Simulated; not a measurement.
Subject: the energy of the reaction as written. Reaction: cell B + 18 Cu (fcc) + 36 Al (fcc) → cell A. A negative value means that the right-hand side lies lower.

Cell A: a slab of Al2Cu (I4/mcm) cut along (110), 84 atoms, oblique cell of 4.88 × 4.93 Å (20.9 Å²), symmetry Cmm2 within 0.02 Å, 58.1 Å thick under 16 Å of vacuum, in-plane vectors held at the crystal's; planes from bottom to top: (Al2 | Al | Cu2 | Al) × 14; all atoms within 0.5 Å of the crystal's sites, in a cell too small to show a reconstruction; spin state with PBE: run without spin, k-point mesh 9×9×1.
```
Al2Cu
1.0
    4.87709     0.00000     0.00000
    2.43855     4.28340     0.00000
    0.00000     0.00000    74.60881
Al Cu
56 28
Direct
  0.21777   0.56446   0.10824
  0.89704   0.20593   0.10824
  0.05740   0.88519   0.14720
  0.55740   0.88519   0.12583
  0.71528   0.56943   0.16566
  0.39952   0.20096   0.16566
  0.55740   0.88519   0.20456
  0.05740   0.88519   0.18384
  0.21597   0.56806   0.22277
  0.89883   0.20233   0.22277
  0.05740   0.88519   0.26173
  0.55740   0.88519   0.24097
  0.71575   0.56849   0.27995
  0.39905   0.20189   0.27995
  0.55740   0.88519   0.31909
  0.05740   0.88519   0.29803
  0.21591   0.56817   0.33721
  0.89889   0.20222   0.33721
  0.05740   0.88519   0.37631
  0.55740   0.88519   0.35541
  0.71602   0.56797   0.39452
  0.39879   0.20242   0.39452
  0.55740   0.88519   0.43367
  0.05740   0.88519   0.41263
  0.21600   0.56799   0.45183
  0.89880   0.20240   0.45183
  0.05740   0.88519   0.49096
  0.55740   0.88519   0.47000
  0.71605   0.56790   0.50916
  0.39875   0.20249   0.50916
  0.55740   0.88519   0.54834
  0.05740   0.88519   0.52728
  0.21599   0.56802   0.56647
  0.89882   0.20237   0.56647
  0.05740   0.88519   0.60559
  0.55740   0.88519   0.58467
  0.71600   0.56800   0.62380
  0.39881   0.20239   0.62380
  0.55740   0.88519   0.66298
  0.05740   0.88519   0.64187
  0.21569   0.56862   0.68107
  0.89912   0.20177   0.68107
  0.05740   0.88519   0.72004
  0.55740   0.88519   0.69929
  0.71592   0.56817   0.73839
  0.39889   0.20222   0.73839
  0.55740   0.88519   0.77732
  0.05740   0.88519   0.75625
  0.21550   0.56899   0.79559
  0.89930   0.20140   0.79559
  0.05740   0.88519   0.83497
  0.55740   0.88519   0.81358
  0.71789   0.56421   0.85243
  0.39691   0.20617   0.85243
  0.55740   0.88519   0.88721
  0.05740   0.88519   0.87144
  0.55740   0.38519   0.13729
  0.05740   0.38519   0.13729
  0.05740   0.38519   0.19419
  0.55740   0.38519   0.19419
  0.55740   0.38519   0.25129
  0.05740   0.38519   0.25129
  0.05740   0.38519   0.30857
  0.55740   0.38519   0.30857
  0.55740   0.38519   0.36585
  0.05740   0.38519   0.36585
  0.05740   0.38519   0.42317
  0.55740   0.38519   0.42317
  0.55740   0.38519   0.48049
  0.05740   0.38519   0.48049
  0.05740   0.38519   0.53782
  0.55740   0.38519   0.53782
  0.55740   0.38519   0.59513
  0.05740   0.38519   0.59513
  0.05740   0.38519   0.65244
  0.55740   0.38519   0.65244
  0.55740   0.38519   0.70974
  0.05740   0.38519   0.70974
  0.05740   0.38519   0.76701
  0.55740   0.38519   0.76701
  0.55740   0.38519   0.82407
  0.05740   0.38519   0.82407
  0.05740   0.38519   0.88089
  0.55740   0.38519   0.88089
```

Cell B: a slab of Al2Cu (I4/mcm) cut along (110), 30 atoms, oblique cell of 4.88 × 4.93 Å (20.9 Å²), symmetry Cmm2 within 0.02 Å, 19.7 Å thick under 16 Å of vacuum, in-plane vectors held at the crystal's; planes from bottom to top: (Al2 | Al | Cu2 | Al) × 5; all atoms within 0.5 Å of the crystal's sites, in a cell too small to show a reconstruction; spin state with PBE: run without spin, k-point mesh 9×9×1.
```
Al2Cu
1.0
    4.87709     0.00000     0.00000
    2.43855     4.28340     0.00000
    0.00000     0.00000    36.05822
Al Cu
20 10
Direct
  0.21843   0.56314   0.22288
  0.89638   0.20725   0.22288
  0.05740   0.88519   0.30347
  0.55740   0.88519   0.25894
  0.71561   0.56877   0.34188
  0.39919   0.20161   0.34188
  0.55740   0.88519   0.42223
  0.05740   0.88519   0.37946
  0.21586   0.56828   0.46020
  0.89895   0.20211   0.46020
  0.05740   0.88519   0.54048
  0.55740   0.88519   0.49742
  0.71507   0.56986   0.57846
  0.39974   0.20053   0.57846
  0.55740   0.88519   0.65993
  0.05740   0.88519   0.61549
  0.21813   0.56373   0.69608
  0.89667   0.20666   0.69608
  0.05740   0.88519   0.76808
  0.55740   0.88519   0.73563
  0.55740   0.38519   0.28306
  0.05740   0.38519   0.28306
  0.05740   0.38519   0.40099
  0.55740   0.38519   0.40099
  0.55740   0.38519   0.51928
  0.05740   0.38519   0.51928
  0.05740   0.38519   0.63727
  0.55740   0.38519   0.63727
  0.55740   0.38519   0.75498
  0.05740   0.38519   0.75498
```

Reference: Cu (fcc, Fm-3m), 1 atom in the cell; spin state with PBE: run without spin, k-point mesh 28×28×28 on the run's own vectors. Conventional cell: a = b = c = 3.6298 Å, α = β = γ = 90.00°.

Reference: Al (fcc, Fm-3m), 1 atom in the cell, k-point mesh 26×26×26 on the run's own vectors. Conventional cell: a = 4.042 Å, b = 4.042 Å, c = 4.042 Å, α = 90.00°, β = 90.00°, γ = 90.00°.

Computed with an electronic-structure code (plane waves, PAW), the program's default PAW set, cutoff 420 eV, 500 eV for r2SCAN. The structures are at rest with PBE, within the held lattices; other levels are single points on them. Neutral cells; Fermi-Dirac smearing of at most 0.10 eV in the solids, energies taken to zero width. The lattices are those relaxed with PBE, so at other levels the solids can be strained, which adds to the spread. Larger cells are relaxed from a start prepared with the learned potential CHGNet, on a coarser mesh till forces fall under 0.03 eV/Å, which some starts already meet. A dispersion term (D3(BJ), or D4 for r2SCAN) was computed beside these levels and is taken off wherever the name lacks it. The PAW files were made for PBE and serve at the other functionals too. Space groups of crystals are read within 0.01 Å. No zero-point or thermal terms. Cells are local rest points, mostly with their start's symmetry. Values are for these cell sizes.

Q: Give the value at the level r2SCAN.

A: -8.66 eV, for cell B + 18 Cu (fcc) + 36 Al (fcc) → cell A.

Q: List the value at the remaining levels and say how far they part.

A: 
| Functional | value (eV) | less r2SCAN |
|---|---|---|
| PBE | -8.68 | -0.02 |

The levels shown span only 0.02 eV, too little to tell them apart.

The program is a code for electronic structure.
